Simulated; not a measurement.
Output of an unnamed-code run (abridged):

```
WARN dft: RAYON_NUM_THREADS=1 ignored (pool sized by the plan → 1); use --threads N
Pseudopotentials: kind: paw
Pseudopotential: Al, paw, valence charge 3
Pseudopotential: N, paw, valence charge 5
Crystal: 12 atoms, lattice volume = 298.437 Å³
Basis set: ecut = 420 eV, 5829 PW (Γ), exchange–correlation on 60×48×300 points (8 copies of the dense FFT grid, shifted against one another)
Bands: 36, of which v1, the nominal top of the filled ones, is band 24 counted from 1 (23 counted from 0)
Symmetry: 4 space group operations
Space group: Pmn21 (ITA 31), of the structure as read, at distance tolerance 6.7e-5 Å
k-points: 12 of 35 (time reversal used)
PAW frozen core: Al, regenerated for the run's functional, and the local potential with it
PAW frozen core: N, regenerated for the run's functional, and the local potential with it
Initial density: superposition of atomic densities (neutral atoms: chi_scale 0, normalization atom), corrected by the library's trained network
Initial wavefunctions: pseudopotential atomic-orbital guess
Eigensolver: davidson
Functional: x = pbesol(κ = 0.804, μ = 0.12345679012345678), c = pbesol(β = 0.046)
SCF iter   1: F=—  HF=-5430.388991 eV  |F-HF|=—  |Δ(HF+E_count)|=         —  Δρ=6.96e-3  dr2=1.42e-1  ethr=1.77e-3  ⟨swp⟩=8.9  Hψ=2612  notcnv=0  defer=16
all-band conjugate gradients solve this SCF's bands
preconditioner: auto → Resta (q_TF=auto, 2.012 Å⁻¹)
SCF iter   2: F=—  HF=-5430.355059 eV  |F-HF|=—  |Δ(HF+E_count)|=   3.39e-2  Δρ=2.04e-3  dr2=1.20e-2  ethr=2.95e-4  ⟨swp⟩=2.3  Hψ=845  notcnv=0  defer=50
SCF iter   3: F=—  HF=-5430.353441 eV  |F-HF|=—  |Δ(HF+E_count)|=   1.62e-3  Δρ=8.84e-4  dr2=1.59e-3  ethr=2.49e-5  ⟨swp⟩=2.0  Hψ=688  notcnv=0  defer=50
SCF iter   4: F=—  HF=-5430.353711 eV  |F-HF|=—  |Δ(HF+E_count)|=   2.70e-4  Δρ=4.02e-4  dr2=5.48e-4  ethr=3.30e-6  ⟨swp⟩=2.0  Hψ=704  notcnv=0  defer=50
SCF iter   5: F=—  HF=-5430.353734 eV  |F-HF|=—  |Δ(HF+E_count)|=   2.37e-5  Δρ=9.68e-5  dr2=2.64e-5  ethr=1.14e-6  ⟨swp⟩=2.8  Hψ=691  notcnv=0  defer=50
SCF iter   6: F=—  HF=-5430.353658 eV  |F-HF|=—  |Δ(HF+E_count)|=   7.61e-5  Δρ=2.77e-5  dr2=1.96e-6  ethr=5.50e-8  ⟨swp⟩=2.1  Hψ=631  notcnv=0  defer=50
SCF iter   7: F=—  HF=-5430.353661 eV  |F-HF|=—  |Δ(HF+E_count)|=   2.82e-6  Δρ=1.54e-5  dr2=7.33e-7  ethr=4.09e-9  ⟨swp⟩=2.0  Hψ=669  notcnv=0  defer=50
SCF iter   8: F=-5430.353661 eV  HF=-5430.353661 eV  |F-HF|=1.62e-8  |Δ(HF+E_count)|=   6.42e-8  Δρ=2.68e-6  dr2=2.69e-8  ethr=2.08e-10  ⟨swp⟩=18.5  Hψ=2908  notcnv=0
SCF 1 converged in 8 iterations: F = -5430.353661 eV  dr2 = 2.69e-8
SCF converged after 8 iterations
Free energy (F): -5430.353661 eV
Harris-Foulkes:  -5430.353661 eV  (|F-HF|=1.62e-8)
Internal energy: -5430.353661 eV  (E = F + TS)
E sigma→0 (E₀):  -5430.353661 eV
Entropy (-TS):   -0.000000 eV (-0.000 meV/atom)
Fermi energy:    1.030759 eV
--- Per-component energies (eV) ---
  E_band       = -242.598580
  E_kinetic    = 931.536765
  E_local      = -19449.587615  (includes V_loc(G=0)·N_el)
  E_nonlocal   = 332.898655
  E_hartree    = 9356.973144
  E_xc         = -596.110713
  E_vxc        = -634.235582  (∫ρ·V_xc dr)
  E_paw        = -3463.958068  (= ΣΔE_a)
  E_vpaw       = -137.162225  (= ΣTr[D̂ρ^β])
  E_aug_tail   = 0.000552  (compensation charges beyond the density's cutoff)
  E_ewald      = 7457.610192
  E_core_change = 0.283427  (= ΣΔE_core)
  E_smearing   = -0.000000  (= −TS)
  E_closure    = 0.000000  (closes the sum)
  Σ components = -5430.353661   (vs F -5430.353661, Δ=0.00e0)
--- Forces (eV/Å), atoms counted from 1 ---
  atom   1  Al     0.48856065    -0.00000000    -0.65694565
  atom   2  Al    -2.56829511     0.00000000     1.81428140
  atom   3  Al    -0.19973039     0.00000000    -0.00055250
  atom   4  Al    -0.19973039     0.00000000     0.00055250
  atom   5  Al    -2.56829511     0.00000000    -1.81428140
  atom   6  Al     0.48856065    -0.00000000     0.65694565
  atom   7  N      1.83786782    -0.00000000    -0.53133258
  atom   8  N      0.43557571     0.00000000    -0.51445810
  atom   9  N      0.00600518    -0.00000000     0.29568227
  atom  10  N      0.00600518    -0.00000000    -0.29568227
  atom  11  N      0.43557571     0.00000000     0.51445810
  atom  12  N      1.83786782    -0.00000000     0.53133258
  max |Σ_I F_I| component: 3.23e-5 eV/Å
--- Stress (GPa, compression-positive) ---
       -5.196412      -0.000000       0.000000
       -0.000000      -3.091422      -0.000000
        0.000000      -0.000000      -2.671870
  P = ⅓ Tr σ = -3.6532 GPa (-36.532 kbar)
  The stress holds the Pulay correction. Without it, at fixed plane waves, as pw.x and ABINIT print it: P = -3.8715 GPa
--- Band table (eV; the first three rows and the last of 12) ---
  k-point 0: bands = ["-14.9651", "-14.3105", "-13.3822", "-12.6638", "-12.1761", "-12.1367", "-4.9845", "-4.5666", "-4.4163", "-3.9818", "-3.3837", "-3.1771", "-2.3870", "-2.1401", "-1.9793", "-1.5844", "-1.5285", "-1.0463", "-0.9113", "-0.4606", [...]
  k-point 1: bands = ["-14.7760", "-14.1403", "-13.2505", "-12.6132", "-12.0999", "-12.0690", "-4.7725", "-4.4922", "-4.2768", "-3.9048", "-3.2923", "-3.0350", "-2.7981", "-2.4104", "-2.2262", "-2.0310", "-1.6356", "-1.4636", "-1.3327", "-1.0291", [...]
  k-point 2: bands = ["-14.2504", "-13.6823", "-12.9391", "-12.5864", "-11.9308", "-11.9178", "-4.5457", "-4.3511", "-4.2939", "-3.9497", "-3.8495", "-3.3353", "-3.0835", "-2.8472", "-2.6751", "-2.5672", "-2.2271", "-1.7806", "-1.7199", "-1.5757", [...]
  k-point 11: bands = ["-13.2506", "-13.0915", "-12.8242", "-12.7690", "-11.7664", "-11.7534", "-5.7759", "-5.5936", "-4.9778", "-4.9141", "-4.2501", "-4.0498", "-3.5706", "-3.1052", "-2.5826", "-2.2961", "-2.0941", "-1.8535", "-1.4543", "-1.2902", [...]
```

The structure:

```xyz
12
Lattice="4.4019 0.0000 0.0000 0.0000 3.1126 0.0000 0.0000 0.0000 21.7815" Properties=species:S:1:pos:R:3 pbc="T T T"
Al     0.0000     2.3345     8.5563
Al     2.2010     0.7782     7.0000
Al     0.0000     2.3345    11.6689
Al     2.2010     0.7782    10.1126
Al     0.0000     2.3345    14.7815
Al     2.2010     0.7782    13.2252
N      1.1005     2.3345     7.0000
N      3.3014     0.7782     8.5563
N      1.1005     2.3345    10.1126
N      3.3014     0.7782    11.6689
N      1.1005     2.3345    13.2252
N      3.3014     0.7782    14.7815
```

Task: Reconstruct the input of this run.

Result: Other spellings and defaults could give the same log, and not every line can be read from it. The input that was run (DFT, PBEsol, plane waves, default PAW files made with PBE):

Unnamed-code input:
```yaml
# AlN
crystal:
  lattice:
    - [4.401900, 0.000000, 0.000000]
    - [0.000000, 3.112613, 0.000000]
    - [0.000000, 0.000000, 21.781488]
  atoms:
    - { symbol: Al, position_ang: [0.000000, 2.334460, 8.556291] }
    - { symbol: Al, position_ang: [2.200950, 0.778153, 7.000004] }
    - { symbol: Al, position_ang: [0.000000, 2.334460, 11.668888] }
    - { symbol: Al, position_ang: [2.200950, 0.778153, 10.112600] }
    - { symbol: Al, position_ang: [0.000000, 2.334460, 14.781484] }
    - { symbol: Al, position_ang: [2.200950, 0.778153, 13.225197] }
    - { symbol: N, position_ang: [1.100475, 2.334460, 7.000004] }
    - { symbol: N, position_ang: [3.301425, 0.778153, 8.556291] }
    - { symbol: N, position_ang: [1.100475, 2.334460, 10.112600] }
    - { symbol: N, position_ang: [3.301425, 0.778153, 11.668888] }
    - { symbol: N, position_ang: [1.100475, 2.334460, 13.225197] }
    - { symbol: N, position_ang: [3.301425, 0.778153, 14.781484] }
basis:
  ecutwfc: 420.0
kpoints:
  mp_grid: { grid: [5, 7, 1] }
hamiltonian:
  xc: pbesol
  pseudopotentials: { kind: paw }
scf:
  occupations: { method: fermi_dirac, width: 0.05 }
output:
  forces: true
  eigenvalues: true
  stress: true
```

The starting cell has typed, rounded lattice constants, without a prior relaxation at this level. The slab is cut from that crystal, and its faces are unrelaxed. Its lattice was rescaled by up to half a per cent. Spin polarisation is off, though cut faces can carry moments; a gap of a slab can lie between surface states. Forces in this geometry exceed 1 eV/Å.

The unnamed code is a program for electronic structure.
